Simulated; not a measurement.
The reference is SrO in the rock salt structure (space group Fm-3m, No. 225).

```
CELL_PARAMETERS angstrom
      0.00000     2.59746     2.59746
      2.59746     0.00000     2.59746
      2.59746     2.59746     0.00000
ATOMIC_POSITIONS crystal
  Sr 0.00000 0.00000 0.00000
  O  0.50000 0.50000 0.50000
```

Cartesian axes are those of the cell as printed.

The values are results of an electronic-structure code, PBE, PAW, cutoff 420 eV, scalar-relativistic without spin-orbit coupling, not measurements.

Modification: tensile biaxial strain of 2.50 % in the plane normal to [111], as in epitaxy on a mismatched substrate; the out-of-plane cell vector and the atoms relax.

### Question
What does the calculation give for the out-of-plane strain after the change?

### Answer
The out-of-plane strain comes out as -1.54 %.

Whether these cells are dynamically stable was not tested.
